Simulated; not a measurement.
Unnamed-code run on NbZn3 (P4mm, 4 atoms in the cell): self-consistent single point.

Method of the run: LDA (PW92), harder PAW files (source: dft) made with PBE (plane waves; the unnamed code).

The change in words: lattice scaled by 0.98; basis.ecutwfc: 420 eV → 390 eV; hamiltonian.pseudopotentials: {kind: paw} (the program's default PAW files) → {kind: paw, source: dft}. Reference geometry:
```
NbZn3
1.0
    3.89825     0.00000     0.00000
    0.00000     3.89825     0.00000
    0.00000     0.00000     3.89825
Nb Zn
1 3
Cartesian
  0.00000   0.00000   0.05000
  1.94912   0.00000   1.94912
  0.00000   1.94912   1.94912
  1.94912   1.94912   0.00000
```

Reference input (self-consistent single point, DFT, LDA (PW92), plane waves, default PAW files made with PBE): basis.ecutwfc = 420 eV; kpoints.mp_grid.grid = 7 7 7; hamiltonian.xc = lda; hamiltonian.pseudopotentials = {kind: paw} (the program's default PAW files); scf.occupations.method = gaussian; scf.occupations.width = 0.1 eV. This run's input differs from it in these lines:

Unnamed-code input:
```diff
@@ -3,5 +3,5 @@
   lattice:
-    - [3.898250, 0.000000, 0.000000]
-    - [0.000000, 3.898250, 0.000000]
-    - [0.000000, 0.000000, 3.898250]
+    - [3.820285, 0.000000, 0.000000]
+    - [0.000000, 3.820285, 0.000000]
+    - [0.000000, 0.000000, 3.820285]
   atoms:
@@ -12,3 +12,3 @@
 basis:
-  ecutwfc: 420.0 eV
+  ecutwfc: 390.0 eV
 kpoints:
@@ -20,2 +20,3 @@
     kind: paw
+    source: dft
 scf:
```

Output (repeated stretches shortened):

```
SCF iter   1: F=—  HF=-26676.771896 eV  |F-HF|=—  |Δ(HF+E_count)|=         —  Δρ=1.31e-1  dr2=5.46e0  ethr=3.10e-3  ⟨swp⟩=5.0  Hψ=5489  notcnv=0
all-band conjugate gradients solve this SCF's bands
preconditioner: auto → Resta (q_TF=auto, 2.854 Å⁻¹)
SCF iter   2: F=—  HF=-26675.157821 eV  |F-HF|=—  |Δ(HF+E_count)|=    1.61e0  Δρ=7.18e-2  dr2=1.35e0  ethr=3.10e-3  ⟨swp⟩=2.0  Hψ=3759  notcnv=0  defer=81
   [... lines left out ...]
SCF iter   8: F=—  HF=-26674.800353 eV  |F-HF|=—  |Δ(HF+E_count)|=   6.47e-6  Δρ=5.01e-5  dr2=9.10e-7  ethr=1.80e-8  ⟨swp⟩=2.0  Hψ=3084  notcnv=0  defer=88
SCF iter   9: F=-26674.800353 eV  HF=-26674.800353 eV  |F-HF|=3.72e-9  |Δ(HF+E_count)|=   2.36e-7  Δρ=3.76e-6  dr2=6.00e-9  ethr=1.37e-10  ⟨swp⟩=8.9  Hψ=7308  notcnv=0
the last iteration of the SCF fills more bands at one k-point than at another …
SCF 1 converged in 9 iterations: F = -26674.800353 eV  dr2 = 6.00e-9
Free energy (F): -26674.800353 eV
Internal energy: -26674.797668 eV  (E = F + TS)
E sigma→0 (E₀):  -26674.799010 eV
Entropy (-TS):   -0.002686 eV (-0.671 meV/atom)
Fermi energy:    16.717274 eV
--- Forces (eV/Å), atoms counted from 1 ---
  atom   1  Nb    -0.00000000     0.00000000    -0.65032103
  atom   2  Zn     0.00000000     0.00000000     0.30536265
  atom   3  Zn    -0.00000000     0.00000000     0.30536265
  atom   4  Zn    -0.00000000     0.00000000     0.03960607
--- Stress (GPa, compression-positive) ---
        2.262169       0.000000      -0.000000
        0.000000       2.262169       0.000000
       -0.000000       0.000000       2.219964
  P = ⅓ Tr σ = 2.2481 GPa (22.481 kbar)
  The stress holds the Pulay correction. Without it, at fixed plane waves, as pw.x and ABINIT print it: P = -145.1375 GPa
```

The run converged in 9 iterations. Against the reference run the pressure goes from -6.36 to 2.25 GPa and the largest force goes from 0.549 to 0.650 eV/Å.

The starting cell comes from a database of computed structures (which also holds hypothetical and non-ambient phases and stackings), without a prior relaxation at this level. Its lattice was rescaled by up to half a per cent. One atom was moved a little off its site on purpose. For this run, on top of that: lattice scaled by 0.98. Spin polarisation is off. The unnamed code's pressure includes its estimate of the finite-basis (Pulay) stress. Without the estimate this run gives -145.14 GPa. The cutoff lies far below the one recommended for these files, and the Pulay estimate is far larger than the pressure that is left. So this pressure isn't converged, and the forces and total energy can't be taken as converged either. The changes in pressure and force from the reference run mix the compression with basis-set error and the change of PAW files.
